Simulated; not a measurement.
Consider SnS₂ in the CdI2 type structure (space group P-3m1, No. 164; a = 3.626 Å, c = 5.573 Å; layered, stacked along the Cartesian z axis).

One thing is altered: a free-standing slab of 3 layers (9 atoms, 3 a layer) is cut normal to the stacking axis, with 15 Å of vacuum and the in-plane cell relaxed.

Levels (PAW): PBEsol-D3(BJ) (420 eV, no SOC); r2SCAN (500 eV, scalar-relativistic without spin-orbit coupling); HSE06 (420 eV, scalar-relativistic without spin-orbit coupling).

At the geometry relaxed with PBEsol-D3(BJ), these levels gave the following band gaps, in shuffled order: (a) 1.31 eV, (b) 2.23 eV, (c) 1.71 eV.

**Question.** Match each gap to its level.

**Answer.** (a) PBEsol-D3(BJ); (b) HSE06; (c) r2SCAN.

Single points use the geometry relaxed with PBEsol-D3(BJ). HSE06 gaps are upper bounds (no full band path). No phonon test of stability was made.
